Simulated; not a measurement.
zinc blende MgSe, (110) cell, strained to GaAs (MgSe held in this type, which need not be the stable form; held in plane at the lattice of GaAs) (the substrate's cell is 0.1 % off cubic on its mesh, so the two in-plane strains differ): strain -4.13 and -4.23 % in plane, +4.22 % along the normal after relaxing.

```
CELL_PARAMETERS angstrom
      4.06417     0.00000     0.00000
      0.00000     5.74176     0.00000
      0.00000     0.00000     4.41795
ATOMIC_POSITIONS crystal
  Mg 0.00000 0.99092 0.00000
  Se 0.50000 0.25908 0.00000
  Mg 0.50000 0.49092 0.50000
  Se 0.00000 0.75908 0.50000
```

Values marked by level come from PBE (plane waves to 420 eV, PAW); HSE06 (plane waves to 420 eV, PAW); HSE06 with spin-orbit coupling (plane waves to 420 eV, PAW). Geometries and values that name no level are of the first. Values not marked SOC have no spin–orbit coupling; PBE gaps are too small against experiment. Its k-point mesh 5×4×5, Fermi–Dirac width 0.01 eV. HSE06 ran on meshes of its own (5×4×5, 4×3×4); its edges and gaps are taken over the mesh and over extra points off it, mostly where PBE has its edges.

All levels ran on one geometry.

```json
[
 {"level": "HSE06", "mesh": "5×4×5", "gap (eV)": "3.38", "valence edge over the mean potential (eV)": "0.10", "conduction edge (eV)": "3.48"},
 {"level": "HSE06+SOC", "mesh": "4×3×4", "gap (eV)": "3.30", "valence edge over the mean potential (eV)": "0.18", "conduction edge (eV)": "3.48"}
]
```
